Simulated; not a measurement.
Band offsets of InP less GaP at a (001) junction, both in the zinc blende type on the lattice of GaAs, plain interfaces, from a 6/6 superlattice relaxed at PBE. Every level ran on that geometry; hybrids on coarser meshes.

Levels used, each named beside its values: PBE (plane waves to 420 eV, PAW); r2SCAN (plane waves to 500 eV, PAW); HSE06 (plane waves to 420 eV, PAW). Geometries and values that name no level are of the first. No value has spin–orbit coupling; PBE gaps are too small against experiment. Its k-point mesh 6×6×1, Fermi–Dirac width 0.01 eV. HSE06 ran on meshes of its own (5×5×4, 5×5×3, 4×4×1); its edges and gaps are taken over the mesh and over extra points off it, mostly where PBE has its edges.

| level | valence offset (eV) | conduction offset (eV) | alignment |
|---|---|---|---|
| PBE | 0.00 | -0.42 | – |
| r2SCAN | -0.02 | -0.30 | – |
| HSE06 edges, PBE line-up | ___ | ___ | – |
| HSE06 | ___ | ___ | – |

Task: Fill in the missing entries.

Result: 
- HSE06 edges, PBE line-up, valence offset (eV): -0.01
- HSE06 edges, PBE line-up, conduction offset (eV): -0.43
- HSE06, valence offset (eV): 0.00
- HSE06, conduction offset (eV): -0.42
